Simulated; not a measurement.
Amorphous cells of 8 compositions: the gap between the highest filled and lowest empty level at the zone centre, by PBE and by a single point of HSE06 on the same geometry (PBE, scalar-relativistic without spin-orbit coupling (plane waves to 420 eV, PAW); exact exchange cut at the cells' faces). The networks come from melt-quench runs on the CHGNet potential at compositions and starting densities chosen by hand, with anions pushed apart in the CHGNet dynamics, and DFT then relaxed them. The cells are small and were quenched far faster than real films, so single cells scatter. Defect or tail levels can set these gaps. The rows are the first to finish with both values and no moments.

| cell | PBE gap x (eV) | HSE06 gap y (eV) |
|---|---|---|
| A (Si14B14C14N28, 2.15 g/cm3) | 0.41 | 1.09 |
| B (Si18B8C12N26, 2.20 g/cm3) | 0.77 | 1.38 |
| C (Si28C16N24O4H8, 2.30 g/cm3) | 1.00 | 1.65 |
| D (Si20B10N30Hf, 2.75 g/cm3) | 1.09 | withheld |
| E (Si20B10N30, 2.57 g/cm3) | 1.33 | 2.27 |
| F (Si12B24N40, 2.10 g/cm3) | 2.61 | 3.92 |
| G (Si15B15N35, 2.20 g/cm3) | 2.69 | 3.98 |
| H (Si36N48, 2.97 g/cm3) | 3.37 | 4.81 |

### Question
Fit a straight line through the 7 full rows and predict the withheld value for D (Si20B10N30Hf, 2.75 g/cm3).

### Answer
Means: x = 1.740, y = 2.729. Slope = Σ(Δx Δy) / Σ(Δx²) = 10.09 / 7.742 = 1.3; the r.m.s. residual is 0.076. Prediction: 2.729 + 1.3 × (1.09 − 1.740) = 1.88. The run gave 1.86, 0.02 below the line.
